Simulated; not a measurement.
The parent structure is TlBiS2 (space group R-3m, No. 166; a = 4.157 Å, c = 22.334 Å (hexagonal axes)). Axes: x lies along a and z along c of the hexagonal cell.

Method: DFT with PBE, PAW potentials and a 420 eV plane-wave cutoff, without spin-orbit coupling.

Strains are applied to the cell and any free atomic positions relax.

One change was made to it. Results:

The band gap shrinks by 0.04 eV (0.50 eV → 0.46 eV); the valence-band top at Γ (three highest levels, from the VBM) goes from 0.00, -1.44, -1.44 eV to 0.00, -1.48, -1.48 eV; the shortest interatomic distance shrinks by 0.002 Å to 2.864 Å; the gap character is still direct at Γ.

Problem. Which change produced these results?
A. uniaxial strain ε_zz = −1.20 %
B. uniaxial strain ε_zz = −3.00 %
C. uniaxial strain ε_zz = −2.40 %
D. uniaxial strain ε_zz = −1.80 %
E. uniaxial strain ε_zz = −0.60 %

Solution. E, uniaxial strain ε_zz = −0.60 %. For comparison, the band gap in the other runs: uniaxial strain ε_zz = −1.20 % gives 0.41 eV; uniaxial strain ε_zz = −3.00 % gives 0.29 eV; uniaxial strain ε_zz = −1.80 % gives 0.37 eV; uniaxial strain ε_zz = −2.40 % gives 0.33 eV.

With Bi and Tl present, leaving out spin-orbit coupling can change the band edges. No phonon test of stability was made. A zero or small gap of TlBiS2 under uniaxial strain ε_zz = −3.00 % can be the functional's error rather than a property of the material.
